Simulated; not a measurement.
# SnO2, pressure series

The reference is SnO$_{2}$ in the rutile structure (space group P4_2/mnm, No. 136; a = 4.8275 Å, c = 3.2382 Å).

Cell and atoms are relaxed at each pressure.

All numbers come from PBE, PAW, 420 eV (no spin-orbit coupling).

Notes on the quantities. band gap: direct at Γ in the base.

| case | band gap | shortest interatomic distance |
|---|---|---|
| base | 0.68 eV | 2.089 Å |
| pressure −2 GPa | 0.57 eV | 2.095 Å |
| pressure −1 GPa | 0.62 eV | 2.092 Å |
| pressure 1.8 GPa | 0.78 eV | 2.082 Å |
| pressure 4.2 GPa | 0.91 eV | 2.070 Å |
| pressure 9 GPa | 1.15 eV | 2.047 Å |
| pressure 18 GPa | 1.58 eV | ___ |
| pressure 30 GPa | 2.08 eV | 1.978 Å |
| pressure 45 GPa | 2.64 eV | 1.943 Å |
| pressure 60 GPa | 3.14 eV | 1.915 Å |

**Question.** Some entries are withheld; estimate them.

**Answer.** 
- pressure 18 GPa, shortest interatomic distance: 2.013 Å

Load acts through the strain it causes; cell and atoms are relaxed under it. Stability against distortions was not tested. Competing high-pressure phases were not computed.
